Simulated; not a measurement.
Relaxation of the atoms of CsLiSO4 (Pnma, 28 atoms in the cell) at several settings

```xyz
28
Lattice="8.7724 0.0000 0.0000 0.0000 5.4270 0.0000 0.0000 0.0000 9.4057" Properties=species:S:1:pos:R:3 pbc="T T T"
O      0.3597     1.3567     8.5968
O      4.7459     1.3567     5.5117
O      4.0265     4.0702     3.8940
O      8.4127     4.0702     0.8089
Cs     0.0000     4.0702     6.7062
Cs     4.3862     4.0702     7.4023
Cs     4.3862     1.3567     2.0034
Cs     0.0000     1.3567     2.6994
Li     2.7545     1.3567     5.4647
Li     7.1407     1.3567     8.6438
Li     1.6317     4.0702     0.7619
Li     6.0179     4.0702     3.9410
O      2.3247     1.3567     7.3741
O      6.7109     1.3567     6.7345
O      2.0615     4.0702     2.6712
O      6.4477     4.0702     2.0316
S      1.7632     1.3567     8.6250
S      6.1494     1.3567     5.4835
S      2.6229     4.0702     3.9222
S      7.0091     4.0702     0.7807
O      2.2808     0.0977     9.2270
O      6.6670     2.6158     4.8815
O      2.1054     5.3293     4.5241
O      6.4916     2.8112     0.1787
O      6.4916     5.3293     0.1787
O      2.1054     2.8112     4.5241
O      6.6670     0.0977     4.8815
O      2.2808     2.6158     9.2270
```

Base: PBEsol, default PAW files made with PBE. Its settings: basis.ecutwfc = 30.9 Ry; kpoints.mp_grid.grid = 3 4 3; hamiltonian.xc = pbesol; hamiltonian.pseudopotentials = {kind: paw} (the program's default PAW files); scf.occupations.method = methfessel_paxton; scf.occupations.width = 0.02 Ry. Starting volume 15.99 Å³ per atom.

Each line gives the change from the base single point and the result:

- atoms moved at random; relax: default → atoms; relax.f_tol: default → 0.03 eV/Å: pressure 0.23 GPa; largest force (vector length) 0.013 eV/Å; relaxation steps 13; free energy against the base single point -127.3 meV/atom.
- relax: default → atoms: pressure 0.46 GPa; largest force (vector length) 0.007 eV/Å; relaxation steps 8; free energy against the base single point -122.9 meV/atom. This run kept the Pnma symmetry of the start, which holds the atoms in a structure above the one that the two runs from randomly moved atoms, without symmetry, reach.
- atoms moved at random; scf.convergence.dr2_threshold: default (1e-07 eV) → 0.001 eV; relax: default → atoms; relax.f_tol: default → 0.03 eV/Å: pressure 0.25 GPa; largest force (vector length) 0.025 eV/Å; relaxation steps 13; free energy against the base single point -127.3 meV/atom.

The starting cell comes from a database of published, mostly measured structures (it also holds non-ambient and calculated ones), without a prior relaxation at this level. Its lattice was rescaled by a random factor within 2.5 % of one. In the base run, forces exceed 1 eV/Å. The program's pressure includes its estimate of the finite-basis (Pulay) stress.

Keys are those of the program.
